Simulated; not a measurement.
**CdSe: tensor shear ε_xy = +0.57 %**

The reference is CdSe in the zinc blende structure (space group F-43m, No. 216; a = 6.007 Å). Axes: x, y, z lie along the cube axes.

Perturbation: a pure shear with ε_xy = ε_yx = 0.0057; the atoms relax in the strained cell.

Method: LDA (PAW, no SOC). k-mesh 10×10×10 (Γ-centred); smearing 0.05 eV (Fermi–Dirac).

- Shortest interatomic distance: 2.600 Å (base 2.601 Å)
- Energy relative to the base (free energy F): +0.3 meV/atom
- Band gap: 0.38 eV, direct at Γ (base 0.41 eV)
- Stress (xx, yy, zz, yz, xz, xy; compression positive): (0.00, 0.00, 0.00, 0.00, 0.00, -0.27) GPa

Final structure:

```
CELL_PARAMETERS angstrom
      0.01712     3.00374     3.00374
      3.00374     0.01712     3.00374
      3.02086     3.02086     0.00000
ATOMIC_POSITIONS crystal
  Cd 0.00124 0.00124 0.99876
  Se 0.24876 0.24876 0.25124
```

Cost of the whole job for the changed cell (relaxation, final SCF and bands): around 40 core-seconds (rough).

No phonon test of stability was made.
